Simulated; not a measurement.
Start of a relaxation of (GaAs)13/(InAs)7 zinc blende (001) superlattice on GaAs:

```
CELL_PARAMETERS angstrom
      4.06417     0.00000     0.00000
      0.00000     4.06417     0.00000
      0.00000     0.00000    60.03186
ATOMIC_POSITIONS crystal
  Ga 0.00000 0.00000 0.00000
  As 0.50000 0.00000 0.02391
  Ga 0.50000 0.50000 0.04782
  As 0.00000 0.50000 0.07173
  Ga 0.00000 0.00000 0.09565
  As 0.50000 0.00000 0.11956
  Ga 0.50000 0.50000 0.14347
  As 0.00000 0.50000 0.16738
  Ga 0.00000 0.00000 0.19129
  As 0.50000 0.00000 0.21520
  Ga 0.50000 0.50000 0.23911
  As 0.00000 0.50000 0.26302
  Ga 0.00000 0.00000 0.28694
  As 0.50000 0.00000 0.31085
  Ga 0.50000 0.50000 0.33476
  As 0.00000 0.50000 0.35867
  Ga 0.00000 0.00000 0.38258
  As 0.50000 0.00000 0.40649
  Ga 0.50000 0.50000 0.43040
  As 0.00000 0.50000 0.45431
  Ga 0.00000 0.00000 0.47823
  As 0.50000 0.00000 0.50214
  Ga 0.50000 0.50000 0.52605
  As 0.00000 0.50000 0.54996
  Ga 0.00000 0.00000 0.57387
  As 0.50000 0.00000 0.59778
  In 0.50000 0.50000 0.62480
  As 0.00000 0.50000 0.65183
  In 0.00000 0.00000 0.67885
  As 0.50000 0.00000 0.70587
  In 0.50000 0.50000 0.73289
  As 0.00000 0.50000 0.75991
  In 0.00000 0.00000 0.78694
  As 0.50000 0.00000 0.81396
  In 0.50000 0.50000 0.84098
  As 0.00000 0.50000 0.86800
  In 0.00000 0.00000 0.89502
  As 0.50000 0.00000 0.92204
  In 0.50000 0.50000 0.94907
  As 0.00000 0.50000 0.97609
```

Level of theory: PBE (plane waves to 420 eV, PAW). Spin–orbit coupling is left out. Its k-point mesh 8×8×1, Fermi–Dirac width 0.01 eV.

Held fixed: cell quantities a, b, angles; free forces relaxed under 0.02 eV/Å.

Question: What does it relax into, and how much energy is released?

Answer: The energy falls by 0.068 eV, and the end has space group P-4m2, which the start had and the run cannot lower.

```
CELL_PARAMETERS angstrom
      4.06417     0.00000     0.00000
      0.00000     4.06417     0.00000
      0.00000     0.00000    60.57660
ATOMIC_POSITIONS crystal
  Ga 0.00000 0.00000 0.00221
  As 0.50000 0.00000 0.02593
  Ga 0.50000 0.50000 0.04965
  As 0.00000 0.50000 0.07335
  Ga 0.00000 0.00000 0.09707
  As 0.50000 0.00000 0.12078
  Ga 0.50000 0.50000 0.14451
  As 0.00000 0.50000 0.16824
  Ga 0.00000 0.00000 0.19198
  As 0.50000 0.00000 0.21571
  Ga 0.50000 0.50000 0.23945
  As 0.00000 0.50000 0.26319
  Ga 0.00000 0.00000 0.28694
  As 0.50000 0.00000 0.31068
  Ga 0.50000 0.50000 0.33442
  As 0.00000 0.50000 0.35816
  Ga 0.00000 0.00000 0.38190
  As 0.50000 0.00000 0.40563
  Ga 0.50000 0.50000 0.42936
  As 0.00000 0.50000 0.45309
  Ga 0.00000 0.00000 0.47680
  As 0.50000 0.00000 0.50052
  Ga 0.50000 0.50000 0.52422
  As 0.00000 0.50000 0.54794
  Ga 0.00000 0.00000 0.57166
  As 0.50000 0.00000 0.59516
  In 0.50000 0.50000 0.62272
  As 0.00000 0.50000 0.65006
  In 0.00000 0.00000 0.67742
  As 0.50000 0.00000 0.70481
  In 0.50000 0.50000 0.73218
  As 0.00000 0.50000 0.75956
  In 0.00000 0.00000 0.78694
  As 0.50000 0.00000 0.81431
  In 0.50000 0.50000 0.84170
  As 0.00000 0.50000 0.86907
  In 0.00000 0.00000 0.89645
  As 0.50000 0.00000 0.92381
  In 0.50000 0.50000 0.95115
  As 0.00000 0.50000 0.97871
```
